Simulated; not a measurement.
The reference is HgS in the zinc blende structure (space group F-43m, No. 216; a = 5.876 Å).

The other end (x = 1) is AuS in the zinc blende structure (space group F-43m, No. 216; a hypothetical phase, not in the database extracts checked): 21.53 Å³/atom, gap zero; this end may not be an ambient phase.

Level of theory: PBEsol (plane waves to 420 eV, PAW, spin-orbit coupling left out), earlier PAW set.

Now apply this change: Au replaces 50.0 % of the Hg, ordered in a cell of 4 atoms (starting symmetry P-4m2) and fully relaxed.

Starting cell:

```yaml
crystal:
  lattice:
    - [0.00000, -2.86204, -2.86204]
    - [0.00000, -2.86204, 2.86204]
    - [-5.72409, 0.00000, 0.00000]
  atoms:
    - { symbol: S, position: [0.50000, 0.00000, 0.25000] }
    - { symbol: S, position: [0.00000, 0.50000, 0.75000] }
    - { symbol: Au, position: [0.00000, 0.00000, 0.00000] }
    - { symbol: Hg, position: [0.50000, 0.50000, 0.50000] }
```

Task: Estimate the effect on the mixing energy.

Result: The mixing energy amounts to +0.03 eV/atom (to 0.01 eV only: unlike meshes or grids) (against an end that may be hypothetical).

Task: What does the calculation give for the mean first-shell distances after the change?

Result: The mean first-shell distances comes out as Hg–S 2.537 Å (end compound 2.544 Å), Au–S 2.418 Å (end compound 2.409 Å).

These are small ordered cells, not random alloys; other orderings at the same x differ. Spin-orbit coupling, missing from the scalar runs, can matter with Hg. No phonon test of stability was made. All final runs are without spin polarisation. An odd electron count without spin: HgAuS2 and AuS. A zero or small gap of HgS can be the functional's error rather than a property of the material.

The program is a first-principles code.
